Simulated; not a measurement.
Starting structure for a constructed model of the (111) surface of fcc Pt, (√3x√3)R30° layer of Li, one a cell, on the site that continues the host's stacking (bottom of the slab: a bare face, its two planes held).

```xyz
19
Lattice="4.2108 2.4311 0.0000 -4.2108 2.4311 0.0000 0.0000 0.0000 30.0000" Properties=species:S:1:pos:R:3 pbc="T T T"
Pt    -2.8072     1.6207     8.1528
Pt     0.0000     1.6207     8.1528
Pt     2.8072     1.6207     8.1528
Pt    -1.4036     0.8104    10.4449
Pt     1.4036     0.8104    10.4449
Pt     0.0000     3.2415    10.4449
Pt     0.0000     0.0000    12.7370
Pt    -1.4036     2.4311    12.7370
Pt     1.4036     2.4311    12.7370
Pt    -2.8072     1.6207    15.0290
Pt     0.0000     1.6207    15.0290
Pt     2.8072     1.6207    15.0290
Pt    -1.4036     0.8104    17.3211
Pt     1.4036     0.8104    17.3211
Pt     0.0000     3.2415    17.3211
Pt     0.0000     0.0000    19.6132
Pt    -1.4036     2.4311    19.6132
Pt     1.4036     2.4311    19.6132
Li    -2.8072     1.6207    21.8472
```

Level of theory: PBE (plane waves to 420 eV, PAW).

Model: 19-atom slab, 13.7 Å thick at the start, 9x9x1 mesh, Fermi-Dirac 0.1 eV, dipole correction, 6 atoms held, the rest relaxed; start symmetry kept, larger cells not searched; no spin, no spin-orbit, no U. Held atoms (counted from 1): 1, 2, 3, 4, 5, 6.

Problem. Which atoms move most when this structure relaxes, how far, and what energy is gained?

Solution. the energy falls by 0.19 eV. It is one candidate, not shown to be the stable structure of the face. Moves over a fifth of the largest (Å, atoms counted from 1):

| atom | Δx | Δy | Δz |
|---|---|---|---|
| Li19 | 0.00 | 0.00 | -0.28 |

Path of the relaxation:

| step | E − E_final (eV) | largest force component (eV/Å) |
|---|---|---|
| 1 | 0.186 | 0.979 |
| 2 | 0.012 | 0.162 |
| 3 | 0.001 | 0.066 |
| 4 | 0.000 | 0.015 |
